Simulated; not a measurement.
# (Ga,In)P alloys, wurtzite start, 16-atom cells

Cells and atoms relaxed. Order is of the mixed sites (0 random, negative unlike neighbours favoured); cells of high symmetry are ordered arrangements. Sheared cells and those that changed their type are left out. Enthalpies are against end members in the wurtzite type. The wurtzite type need not be the stable form of GaP and InP, so that mixing against the stable forms can cost more.

Calculation: PBE (plane waves to 420 eV, PAW). Scalar-relativistic, without spin–orbit coupling; PBE gaps are too small against experiment.

```
site fractions          space group  order in the first shell  volume (Å³/atom)  mixing enthalpy (meV a site of the first mixed sublattice)  PBE gap (eV)
----------------------  -----------  ------------------------  ----------------  ----------------------------------------------------------  ------------
(1) Ga 0.125, In 0.875           Pm                     -0.14             25.68                                                          14          0.56
(2) Ga 0.250, In 0.750       Pmc2_1                     -0.11        (withheld)                                                          19          0.70
(3) Ga 0.500, In 0.500           P1                     -0.17             23.53                                                          38          0.76
(4) Ga 0.500, In 0.500           Pm                      0.00             23.53                                                          44          0.73
(5) Ga 0.500, In 0.500       Pmc2_1                     -0.33             23.53                                                          34          0.83
(6) Ga 0.500, In 0.500         P2_1                     -0.17             23.48                                                          20          0.98
(7) Ga 0.750, In 0.250       Pmc2_1                     -0.11             22.14                                                          23          1.19
```

Q: Complete the blanks.

A: 
- (2) Ga 0.250, In 0.750, volume (Å³/atom): 24.92
